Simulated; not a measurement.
Results of PBE0+SOC (PAW) for CsCl-type TlI (high-temperature phase).

Settings: plane-wave cutoff 460 eV, 6×6×6 k mesh, Fermi–Dirac smearing 0.01 eV, PAW data made under PBE.

Cell (measured lattice):

Space group Pm-3m (No. 221); a = b = c = 4.205 Å, α = β = γ = 90.00°

| atom | site | symmetry | x | y | z |
|---|---|---|---|---|---|
| Tl | 1a | m-3m | 0.0000 | 0.0000 | 0.0000 |
| I | 1b | m-3m | 0.5000 | 0.5000 | 0.5000 |

### Question
Estimate the band gap, smallest direct gap on the k points sampled and Γ–Γ gap that the calculation returns.

### Answer

- band gap = 1.94 eV (on the SCF k mesh) (indirect)
- smallest direct gap on the k points sampled = 2.83 eV
- Γ–Γ gap = 7.47 eV

Note: cell and atoms aren't relaxed at this level (pressure 0.6 GPa).

Static lattice: no zero-point or thermal effects.

The result took roughly 9 core-minutes.

The program is an electronic-structure code.
